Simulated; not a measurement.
Take Rh in the fcc (Cu type) structure (space group Fm-3m, No. 225; a = 3.8301 Å) as the base.

The other end (x = 1) is Bi in the fcc (Cu type) structure (space group Fm-3m, No. 225; a hypothetical phase, not in the database extracts checked): 31.80 Å³/atom, gap zero; this end may not be an ambient phase.

Calculations: PBE (PAW, no spin-orbit coupling).

The change: a fraction x = 0.333 of the Rh sites is given to Bi, ordered in a cell of 3 atoms (starting symmetry I4/mmm) and fully relaxed.

Starting cell:

```
CELL_PARAMETERS angstrom
      0.00000    -2.15310    -2.15310
      0.00000    -2.15310     2.15310
     -6.45931     2.15310     0.00000
ATOMIC_POSITIONS crystal
  Rh 0.00000 0.00000 0.00000
  Rh 0.33333 0.33333 0.66667
  Bi 0.66667 0.66667 0.33333
```

### Question
Predict the new mixing energy.

### Answer
The mixing energy amounts to +0.19 eV/atom (to 0.01 eV only: unlike meshes or grids) (against an end that may be hypothetical).

### Question
What does the calculation give for the deviation of the volume from the linear after the change?

### Answer
The deviation of the volume from the linear (Vegard-type) interpolation comes out as -10.6 %.

On relaxing, the BiRh2 cell left the fcc lattice for a bcc-like ordered one, still I4/mmm (conventional a from 3.045 to 3.300 Å, c from 12.919 to 9.831 Å), so both results include this change of lattice and are not those of an fcc alloy. Each cell is one ordered arrangement of few atoms, which overstates ordering effects compared with a random alloy. Stability against distortions was not tested. All final runs are without spin polarisation. An odd electron count without spin: BiRh2.
